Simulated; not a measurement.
A periodic model of liquid or glassy (it is in mid-quench) germanium selenide (Ge12Se48): The frame is taken from the quench, at a set temperature of 942 K (mean kinetic temperature of the ramp that ends there 985 K), run with the CHGNet potential and a short-range wall. The volume is set by the preparation, not predicted. It is a model cell: composition and starting density were chosen by hand, and all elements were melted together. Levels lie close to the Fermi energy in this frame, and no moments were tried. The stretch lasted under a few ps.

```xyz
60
Lattice="12.0963 0.0000 0.0000 0.0000 12.0963 0.0000 0.0000 0.0000 12.0963" Properties=species:S:1:pos:R:3 pbc="T T T"
Ge    10.1223     7.9157    10.6188
Ge     0.7103     2.4612     0.2004
Ge     8.1048     3.3868     5.8613
Ge     3.4492    11.4860     0.5908
Ge     5.9483     9.1910    10.4106
Ge     7.8781     6.5865     5.0257
Ge     9.2900     1.3755    10.0437
Ge     3.1910     1.7487     6.9876
Ge    11.1726    10.1456     5.7206
Ge     2.4519     6.7275     3.1966
Ge     5.8903     1.6670     0.0525
Ge     1.2539     5.9114     8.7125
Se     9.3001     7.4626     8.1347
Se     3.9377     7.4350     9.3185
Se     5.7094     6.7846     2.7077
Se     3.5852     7.3418     6.6235
Se    11.2450     0.2169     9.3136
Se     6.9448     8.3855     6.5445
Se     1.8705     8.3911     0.9515
Se     9.6727     5.1648     5.9013
Se     3.6366    10.3658     7.7575
Se     1.1382    10.8050     5.6860
Se     8.4111    11.8916     4.8913
Se    11.1864     9.0658     8.6182
Se     3.5504     5.3807     4.7285
Se     3.5003     5.1599     9.3126
Se     8.6674     6.1417    10.1569
Se     6.8628    11.0424     0.0218
Se     3.0574     5.7016     1.1167
Se     2.5819     9.1707     3.2826
Se     7.7932     3.8672     3.3704
Se     0.8776     2.4125     9.3864
Se     5.1275     8.9143     5.2576
Se    10.3641     1.3950     5.9568
Se     1.0570     5.2470     5.5561
Se    10.0511     8.2172     4.6923
Se     9.1205     2.6000     0.2226
Se     9.8766    10.9535     3.3773
Se     2.9674     3.3408     0.8990
Se     5.3599     1.7331     9.9519
Se     3.5394    12.0506    10.5606
Se     1.1460     2.7174     5.8369
Se     4.0444     9.1490     0.2500
Se     8.8803     9.8055    11.3213
Se    11.8009     3.5803     2.3949
Se     5.0318     0.7046     2.0864
Se     1.0181     0.1069     1.1603
Se     5.8431     3.9921     6.8730
Se     7.1852     3.3536     8.8138
Se     0.3305     6.9655    10.8880
Se     9.4379    11.4522     7.1987
Se    10.8244     3.2911     8.9859
Se     6.0035     1.0040     5.8373
Se    11.9141     5.7682     1.7115
Se     5.8534    10.3682     8.3038
Se     0.2033    10.2615     0.0215
Se    10.3908     4.5116    11.9545
Se     8.0046     7.3654     2.7264
Se     5.4821     4.1749     2.4908
Se     4.1312     1.4092     4.8152
```

Method: PBE-D3(BJ), scalar-relativistic without spin-orbit coupling, PAW (unnamed code default set, large-core Se) (plane waves to 420 eV). Sampling: one k-point at (1/4, 1/4, 1/4); Fermi-Dirac width 0.1 eV; no spin polarisation. One k-point is coarse where levels lie close to the Fermi energy, as here: forces can move by some tenths of an eV/Å on a denser mesh.

### Question
What static pressure (without the ions' kinetic part) does the frame have on this sampling and cutoff?

### Answer
5.3 kbar

### Question
Give the forces on the atoms.

### Answer

| atom | Fx | Fy | Fz |
|---|---|---|---|
| Ge1 | 1.09 | 0.39 | 0.91 |
| Ge2 | -0.13 | 0.63 | -0.46 |
| Ge3 | -0.65 | -0.98 | -0.42 |
| Ge4 | 0.13 | 0.37 | 2.30 |
| Ge5 | 1.05 | -0.25 | 0.88 |
| Ge6 | 0.07 | -0.34 | -0.30 |
| Ge7 | -0.53 | 0.61 | -0.14 |
| Ge8 | -0.23 | 0.08 | 0.82 |
| Ge9 | -1.76 | -0.86 | -0.26 |
| Ge10 | -1.53 | 0.28 | 0.07 |
| Ge11 | 1.88 | 0.32 | 1.44 |
| Ge12 | -0.34 | 0.02 | -0.17 |
| Se13 | 0.25 | 0.07 | -0.93 |
| Se14 | -0.74 | 0.30 | -0.37 |
| Se15 | 0.00 | -0.45 | -0.14 |
| Se16 | 0.53 | 0.76 | -0.29 |
| Se17 | 0.89 | -1.46 | -0.13 |
| Se18 | 0.17 | 0.33 | 0.49 |
| Se19 | -0.59 | 0.28 | -0.03 |
| Se20 | 0.92 | 0.44 | 0.18 |
| Se21 | -0.38 | 0.02 | -0.22 |
| Se22 | 1.55 | 0.75 | 0.32 |
| Se23 | -0.15 | 0.28 | -0.98 |
| Se24 | -0.54 | 0.07 | -0.42 |
| Se25 | 0.11 | -0.62 | 1.14 |
| Se26 | 0.31 | -0.88 | 0.33 |
| Se27 | -0.24 | -0.73 | -0.22 |
| Se28 | -0.48 | 0.21 | 0.34 |
| Se29 | 0.26 | 0.13 | -1.30 |
| Se30 | -0.33 | -0.20 | 0.01 |
| Se31 | -0.93 | 0.04 | -0.23 |
| Se32 | -0.16 | 0.19 | 0.28 |
| Se33 | -1.03 | -0.66 | -0.08 |
| Se34 | -0.52 | 0.15 | 0.69 |
| Se35 | 0.82 | -1.12 | -0.01 |
| Se36 | 0.72 | 0.17 | 0.20 |
| Se37 | -0.55 | -0.62 | 0.14 |
| Se38 | 0.17 | -0.48 | 0.11 |
| Se39 | 0.09 | -0.76 | 0.03 |
| Se40 | -0.83 | 0.13 | -2.01 |
| Se41 | -0.20 | 0.85 | -2.23 |
| Se42 | -0.79 | 0.68 | -0.36 |
| Se43 | 0.54 | -0.35 | -0.12 |
| Se44 | -0.34 | 0.76 | 0.10 |
| Se45 | 0.27 | -0.32 | 0.88 |
| Se46 | -0.77 | -0.65 | -0.56 |
| Se47 | -0.01 | -0.65 | 0.80 |
| Se48 | 0.30 | 0.27 | 0.72 |
| Se49 | -0.23 | 0.09 | -0.01 |
| Se50 | 0.13 | -0.21 | 0.43 |
| Se51 | 0.85 | 0.49 | 0.09 |
| Se52 | -0.11 | 0.58 | -0.01 |
| Se53 | 2.12 | -0.64 | 1.31 |
| Se54 | 0.09 | 0.11 | 0.28 |
| Se55 | 0.62 | 1.04 | -0.26 |
| Se56 | 0.11 | 0.29 | -0.21 |
| Se57 | -0.14 | 0.46 | -0.90 |
| Se58 | -0.21 | -0.05 | -0.36 |
| Se59 | 1.40 | 0.37 | 0.43 |
| Se60 | -1.98 | 0.25 | -1.59 |
(forces in eV/Å)
